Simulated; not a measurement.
The parent structure is Pt in the fcc (Cu type) structure (space group Fm-3m, No. 225; a = 3.9721 Å; relaxed with 0.1 eV smearing). Axes: x, y, z lie along the cube axes.

All numbers come from an electronic-structure code, PBE, PAW, cutoff 420 eV, without spin-orbit coupling.

For the base:

- Shortest interatomic distance: 5.308 bohr

Now apply this change: biaxial strain −0.42 %, plane normal [111], relaxed out of plane (Cartesian); in-plane vectors clamped, the third vector and the atoms free.

Question: How does this affect the out-of-plane strain?

Answer: The out-of-plane strain amounts to +0.49 %.

Question: Predict the new shortest interatomic distance.

Answer: The shortest interatomic distance drops by 0.0223 bohr to 5.285 bohr.

No phonon test of stability was made. The final runs are not spin-polarised.
